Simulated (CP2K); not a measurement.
CP2K run on a (001) slab of Sc (cut from a parent of space group no. 194; 2 atoms in the cell): self-consistent single point.

Method: PBE, GPW, DZVP-MOLOPT-PBE-GTH basis, GTH-PBE potentials (POTENTIAL_UZH) (CP2K).

The change in words: vacuum of 20 angstrom (first run: 14 Å); SURFACE_DIPOLE_CORRECTION: default → T. Reference geometry:
```xyz
2
Lattice="3.3199 0.0000 0.0000 -1.6600 2.8751 0.0000 0.0000 0.0000 16.6429" Properties=species:S:1:pos:R:3 pbc="T T T"
Sc     1.6600     0.9584     9.6429
Sc     0.0000     1.9168     7.0000
```

Reference input (self-consistent single point, DFT PBE, GPW, DZVP-MOLOPT-PBE-GTH basis, GTH-PBE potentials (POTENTIAL_UZH)): CUTOFF = 600 Ry; REL_CUTOFF = 50 Ry; SMEAR/METHOD = FERMI_DIRAC; ELECTRONIC_TEMPERATURE = 1160.45 K; KPOINTS/SCHEME = MONKHORST-PACK 5 5 1; XC_FUNCTIONAL = PBE; Sc/BASIS_SET = DZVP-MOLOPT-PBE-GTH-q11; Sc/POTENTIAL = GTH-PBE-q11; METHOD = GPW; EPS_DEFAULT = 1e-10; NGRIDS = 5; SCF_GUESS = ATOMIC. This run's input differs from it in these lines:

```diff
@@ -11,2 +11,4 @@
     POTENTIAL_FILE_NAME POTENTIAL_UZH
+    SURFACE_DIPOLE_CORRECTION T
+    SURF_DIP_DIR Z
     &QS
@@ -62,3 +64,3 @@
     &CELL
-      ABC 3.31993000 3.31993024 16.64289300
+      ABC 3.31993000 3.31993024 22.64289100
       ALPHA_BETA_GAMMA 90.00000000 90.00000000 119.99999757
@@ -68,4 +70,4 @@
       SCALED
-      Sc       0.66666700     0.33333300     0.57940000
-      Sc       0.33333300     0.66666700     0.42060000
+      Sc       0.66666700     0.33333300     0.55836000
+      Sc       0.33333300     0.66666700     0.44164000
     &END COORD
```

Output, abridged:

```
 SCF WAVEFUNCTION OPTIMIZATION

  Step     Update method      Time    Convergence         Total energy    Change
     1 NoMix/Diag. 0.20E+00      -     2.12448454       -93.5845064912 -9.36E+01
     2 Broy./Diag. 0.20E+00      -     0.02845857       -93.1833423984  4.01E-01
     3 Broy./Diag. 0.20E+00      -     0.08225081       -93.1191988653  6.41E-02
     4 Broy./Diag. 0.20E+00      -     0.03207707       -93.3946490054 -2.75E-01
     5 Broy./Diag. 0.20E+00      -     0.01852963       -93.1806978674  2.14E-01
     6 Broy./Diag. 0.20E+00      -     0.01525838       -93.1633139007  1.74E-02
   [... lines left out ...]
 * / \                                                    surface_dipole.F:207 *
 *******************************************************************************

 ===== Routine Calling Stack =====

            9 calc_dipsurf_potential
            8 qs_ks_build_kohn_sham_matrix
            7 rebuild_ks_matrix
            6 qs_ks_update_qs_env
            5 scf_env_do_scf_inner_loop
            4 scf_env_do_scf
            3 qs_energies
            2 qs_forces
            1 CP2K
Abort(1) on node 0 (rank 0 in comm 0): application called MPI_Abort(MPI_COMM_WORLD, 1) - process 0
```

The program stopped after iteration 9 with the error "Dipole correction needs more vacuum space above the surface", although the vacuum was 20 Å wide, with the slab in the middle of the cell. The SCF had not converged by then, so the energies above are no result.

The starting cell has typed, rounded lattice constants, without a prior relaxation at this level. The slab is cut from that crystal, and its faces are unrelaxed. Its lattice was rescaled by up to half a per cent. Values carry the incompleteness of an atom-centred basis.
